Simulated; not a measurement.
A periodic model of molten C$_{12}$Sb$_{12}$Se$_{36}$: The frame is taken from the liquid, at a set temperature of 1300 K (mean kinetic temperature of the stretch 1490 K), run with the CHGNet potential and a short-range wall. The volume is set by the preparation, not predicted. It is a model cell: composition and starting density were chosen by hand, and all elements were melted together. Levels lie close to the Fermi energy in this frame, and no moments were tried. The stretch lasted under a few ps.

```
CELL_PARAMETERS angstrom
     11.62723     0.00000     0.00000
      0.00000    11.62723     0.00000
      0.00000     0.00000    11.62723
ATOMIC_POSITIONS crystal
  C  0.45440 0.67493 0.63914
  C  0.59460 0.44379 0.84067
  C  0.17534 0.53255 0.43264
  C  0.58211 0.53581 0.76580
  C  0.15541 0.45435 0.34918
  C  0.48588 0.60136 0.72848
  C  0.71746 0.87451 0.19646
  C  0.82897 0.90388 0.55529
  C  0.78073 0.78460 0.17408
  C  0.37304 0.75093 0.64463
  C  0.54822 0.45009 0.34951
  C  0.76445 0.00783 0.93580
  Sb 0.72836 0.11560 0.78121
  Sb 0.35392 0.85227 0.31169
  Sb 0.23874 0.97147 0.76050
  Sb 0.72414 0.05335 0.11529
  Sb 0.93803 0.69164 0.98005
  Sb 0.95648 0.05139 0.55251
  Sb 0.95901 0.43617 0.71120
  Sb 0.22557 0.28349 0.34827
  Sb 0.77369 0.23270 0.36949
  Sb 0.33671 0.42261 0.03109
  Sb 0.04967 0.87273 0.19649
  Sb 0.04798 0.18559 0.16193
  Se 0.80238 0.57081 0.55056
  Se 0.50114 0.47935 0.48957
  Se 0.57993 0.30790 0.24583
  Se 0.57756 0.20158 0.44823
  Se 0.22302 0.47695 0.82251
  Se 0.40812 0.58938 0.85822
  Se 0.20224 0.49578 0.59282
  Se 0.59475 0.87362 0.29471
  Se 0.37951 0.72390 0.08982
  Se 0.92490 0.44620 0.95225
  Se 0.89165 0.90481 0.95966
  Se 0.40152 0.91476 0.60013
  Se 0.21555 0.07160 0.10528
  Se 0.68307 0.97087 0.57548
  Se 0.74927 0.58100 0.78716
  Se 0.24238 0.19847 0.81534
  Se 0.58966 0.30675 0.73202
  Se 0.90133 0.17491 0.92555
  Se 0.15369 0.03536 0.51192
  Se 0.66646 0.41740 0.97507
  Se 0.13814 0.73849 0.90884
  Se 0.19893 0.69139 0.16542
  Se 0.19393 0.70017 0.41169
  Se 0.19144 0.74910 0.65218
  Se 0.61905 0.93958 0.89103
  Se 0.70046 0.66243 0.08276
  Se 0.90743 0.68591 0.22385
  Se 0.12073 0.42789 0.07846
  Se 0.89950 0.76601 0.57395
  Se 0.97691 0.30604 0.51444
  Se 0.42191 0.98948 0.14320
  Se 0.04773 0.22781 0.78470
  Se 0.48095 0.50614 0.21050
  Se 0.93104 0.04151 0.30812
  Se 0.00068 0.42019 0.31109
  Se 0.39296 0.22427 0.50808
```

All values below come from PBE-D3(BJ), scalar-relativistic without spin-orbit coupling, PAW (unnamed code default set, large-core Se) (plane waves to 420 eV). Sampling: one k-point at (1/4, 1/4, 1/4); Fermi-Dirac width 0.1 eV; no spin polarisation. One k-point is coarse where levels lie close to the Fermi energy, as here: forces can move by some tenths of an eV/Å on a denser mesh.

Problem. What static pressure (without the ions' kinetic part) does the frame have on this sampling and cutoff?

Solution. 1.53 GPa

Problem. What forces act on the atoms?

Solution. 
| atom | Fx | Fy | Fz |
|---|---|---|---|
| C1 | 0.97 | -1.26 | 1.88 |
| C2 | -0.36 | -2.95 | -0.87 |
| C3 | 0.88 | 1.68 | 1.12 |
| C4 | 1.75 | 1.92 | -0.33 |
| C5 | -0.06 | -0.73 | 0.00 |
| C6 | 2.46 | -0.54 | -3.15 |
| C7 | -0.61 | 3.08 | -0.11 |
| C8 | -1.10 | 0.26 | 0.45 |
| C9 | 0.82 | -3.92 | -1.36 |
| C10 | -1.77 | 2.57 | -1.54 |
| C11 | -0.99 | -0.66 | -1.44 |
| C12 | -0.66 | -1.08 | 1.12 |
| Sb13 | -0.21 | 0.33 | -0.91 |
| Sb14 | 0.24 | 0.38 | -0.46 |
| Sb15 | -0.17 | -0.17 | -0.91 |
| Sb16 | -0.32 | -0.17 | 0.55 |
| Sb17 | -0.38 | -1.87 | -0.26 |
| Sb18 | -2.35 | 0.81 | 0.80 |
| Sb19 | 0.12 | 0.85 | -0.05 |
| Sb20 | 0.56 | -0.49 | 0.18 |
| Sb21 | 2.34 | 0.26 | -0.24 |
| Sb22 | -0.16 | -0.63 | -0.39 |
| Sb23 | 0.88 | 0.30 | -0.35 |
| Sb24 | -0.69 | 1.20 | 0.18 |
| Se25 | 0.03 | 0.74 | 0.69 |
| Se26 | 0.55 | -0.02 | 0.21 |
| Se27 | -0.41 | 0.96 | 1.20 |
| Se28 | 0.54 | -1.57 | 0.17 |
| Se29 | 0.71 | 0.16 | 0.80 |
| Se30 | -3.21 | 0.22 | 2.99 |
| Se31 | -0.13 | -0.39 | -0.70 |
| Se32 | -0.39 | 0.32 | 1.16 |
| Se33 | 0.35 | -0.04 | 0.18 |
| Se34 | 0.10 | -0.24 | 0.38 |
| Se35 | 1.41 | 1.33 | -0.53 |
| Se36 | 0.36 | -0.64 | 0.48 |
| Se37 | 0.61 | -1.10 | -0.87 |
| Se38 | 1.12 | -1.24 | -0.51 |
| Se39 | -0.46 | 0.81 | -1.82 |
| Se40 | 0.89 | 0.06 | 0.03 |
| Se41 | -0.29 | 0.13 | 0.54 |
| Se42 | 0.77 | 0.87 | 0.68 |
| Se43 | 2.48 | -0.52 | 0.18 |
| Se44 | 0.01 | 0.38 | 0.91 |
| Se45 | 0.33 | 0.09 | -0.15 |
| Se46 | -0.52 | -0.54 | 0.14 |
| Se47 | -0.89 | -0.70 | -0.14 |
| Se48 | 0.69 | -0.57 | 0.12 |
| Se49 | -0.98 | -0.20 | -0.16 |
| Se50 | -0.17 | 0.14 | -0.05 |
| Se51 | 0.00 | 0.98 | 0.54 |
| Se52 | -0.61 | -0.03 | 0.26 |
| Se53 | 0.16 | -0.39 | -0.48 |
| Se54 | -0.59 | -0.01 | -0.70 |
| Se55 | -0.07 | 0.51 | 0.66 |
| Se56 | -0.15 | -0.45 | -0.51 |
| Se57 | 0.29 | 0.95 | -0.32 |
| Se58 | -0.82 | 0.13 | 0.27 |
| Se59 | -0.56 | 0.28 | 0.07 |
| Se60 | -2.38 | 0.42 | 0.40 |
(forces in eV/Å)
